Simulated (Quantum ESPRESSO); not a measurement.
A self-consistent single point of Pt (Fm-3m, 1 atom in the cell) with Quantum ESPRESSO

Level of theory: PBE, GBRV 1.5 ultrasoft (PBE) pseudopotentials (plane waves; Quantum ESPRESSO).

Input:

```fortran
&CONTROL
  calculation = 'scf',
  prefix = 'Pt',
  outdir = './out',
  pseudo_dir = './',
  tprnfor = .true.,
  tstress = .true.,
/
&SYSTEM
  ibrav = 0,
  nat = 1,
  ntyp = 1,
  ecutwfc = 40,
  ecutrho = 320,
  occupations = 'smearing',
  smearing = 'fd',
  degauss = 0.0036749,
/
&ELECTRONS
  conv_thr = 1.0e-11,
  mixing_beta = 0.3,
/
ATOMIC_SPECIES
Pt   195.0840  pt_pbe_v1.4.uspp.F.UPF
ATOMIC_POSITIONS {crystal}
Pt    0.0000000000    0.0000000000    0.0000000000
K_POINTS {automatic}
19 19 19  0 0 0
CELL_PARAMETERS {bohr}
   0.0000000000     3.7853481948     3.7853481948
   3.7853481948     0.0000000000     3.7853481948
   3.7853481948     3.7853481948     0.0000000000
```

Output (repeated stretches shortened):

```
     Message from routine setup:
     using ibrav=0 with symmetry is DISCOURAGED, use correct ibrav instead
     G-vector sticks info
     --------------------
     sticks:   dense  smooth     PW     G-vecs:    dense   smooth      PW
     Sum         637     313    109                10489     3719     749

     bravais-lattice index     =            0
     lattice parameter (alat)  =       5.3533  a.u.
     unit-cell volume          =     108.4795 (a.u.)^3
     number of atoms/cell      =            1
     number of atomic types    =            1
     number of electrons       =        16.00
     number of Kohn-Sham states=           12
     kinetic-energy cutoff     =      40.0000  Ry
     charge density cutoff     =     320.0000  Ry
     scf convergence threshold =      1.0E-11
     mixing beta               =       0.3000
     number of iterations used =            8  plain     mixing
     Exchange-correlation=  SLA  PW   PBX  PBC
                           (   1   4   3   4   0   0   0)

     crystal axes: (cart. coord. in units of alat)
               a(1) = (   0.000000   0.707107   0.707107 )
               a(2) = (   0.707107   0.000000   0.707107 )
               a(3) = (   0.707107   0.707107   0.000000 )

     reciprocal axes: (cart. coord. in units 2 pi/alat)
               b(1) = ( -0.707107  0.707107  0.707107 )
               b(2) = (  0.707107 -0.707107  0.707107 )
               b(3) = (  0.707107  0.707107 -0.707107 )

     ./pt_pbe_v1.4.uspp.F.UPF
     Pseudo is Ultrasoft + core correction, Zval = 16.0
     Using radial grid of  985 points,  6 beta functions with:
     Q(r) pseudized with  8 coefficients,  rinner =    1.300   1.300   1.300
                                                       1.300   1.300

     atomic species   valence    mass     pseudopotential
     Pt               16.00   195.08400     Pt( 1.00)

     48 Sym. Ops., with inversion, found

   Cartesian axes

     site n.     atom                  positions (alat units)
         1        Pt     tau(   1) = (   0.0000000   0.0000000   0.0000000  )

     number of k points=   220  Fermi-Dirac smearing, width (Ry)=  0.0037

     Number of k-points >= 100: set verbosity='high' to print them.

     Dense  grid:    10489 G-vectors     FFT dimensions: (  32,  32,  32)

     Smooth grid:     3719 G-vectors     FFT dimensions: (  24,  24,  24)

     Initial potential from superposition of free atoms

     starting charge      15.5000, renormalised to      16.0000

     negative rho (up, down):  1.899E-01 0.000E+00

     Self-consistent Calculation

     iteration #  1     ecut=    40.00 Ry     beta= 0.30
     Davidson diagonalization with overlap
     ethr =  1.00E-02,  avg # of iterations =  4.3

     negative rho (up, down):  1.821E-01 0.000E+00

     total energy              =    -210.66382175 Ry
     estimated scf accuracy    <       0.79769104 Ry

     iteration #  2     ecut=    40.00 Ry     beta= 0.30
     Davidson diagonalization with overlap
     ethr =  4.99E-03,  avg # of iterations =  1.0

     negative rho (up, down):  1.781E-01 0.000E+00

     total energy              =    -210.67186335 Ry
     estimated scf accuracy    <       0.10461772 Ry

     iteration #  3     ecut=    40.00 Ry     beta= 0.30
     Davidson diagonalization with overlap
     ethr =  6.54E-04,  avg # of iterations =  2.1

     negative rho (up, down):  1.774E-01 0.000E+00

     total energy              =    -210.69453302 Ry
     estimated scf accuracy    <       0.00209218 Ry

   [... 6 blocks of this kind left out ...]

     iteration # 10     ecut=    40.00 Ry     beta= 0.30
     Davidson diagonalization with overlap
     ethr =  8.21E-13,  avg # of iterations =  3.0

     negative rho (up, down):  1.768E-01 0.000E+00

     total energy              =    -210.69479593 Ry
     estimated scf accuracy    <          6.8E-11 Ry

     iteration # 11     ecut=    40.00 Ry     beta= 0.30
     Davidson diagonalization with overlap
     ethr =  4.26E-13,  avg # of iterations =  2.0

     negative rho (up, down):  1.768E-01 0.000E+00

     End of self-consistent calculation

     Number of k-points >= 100: set verbosity='high' to print the bands.

     the Fermi energy is    20.6867 ev

!    total energy              =    -210.69479599 Ry
     estimated scf accuracy    <          3.0E-13 Ry
     smearing contrib. (-TS)   =      -0.00131568 Ry
     internal energy E=F+TS    =    -210.69348031 Ry

     The total energy is F=E-TS. E is the sum of the following terms:
     one-electron contribution =     -24.81346389 Ry
     hartree contribution      =      26.02077242 Ry
     xc contribution           =     -56.86555422 Ry
     ewald contribution        =    -155.03523462 Ry

     convergence has been achieved in  11 iterations

     negative rho (up, down):  1.768E-01 0.000E+00

     Forces acting on atoms (cartesian axes, Ry/au):

     atom    1 type  1   force =     0.00000000    0.00000000    0.00000000

     Total force =     0.000000     Total SCF correction =     0.000000

     negative rho (up, down):  1.768E-01 0.000E+00
          total   stress  (Ry/bohr**3)                   (kbar)     P=      -77.68
  -0.00052804   0.00000000   0.00000000          -77.68        0.00        0.00
   0.00000000  -0.00052804   0.00000000            0.00      -77.68        0.00
   0.00000000   0.00000000  -0.00052804            0.00        0.00      -77.68

   JOB DONE.
```

The run converged in 11 iterations.

The starting cell comes from a database of computed structures (which also holds hypothetical and non-ambient phases and stackings), without a prior relaxation at this level. Its lattice was rescaled by a random factor within 2.5 % of one. Spin polarisation is off. With a pressure of about -8 GPa the cell is away from its equilibrium volume at this level.
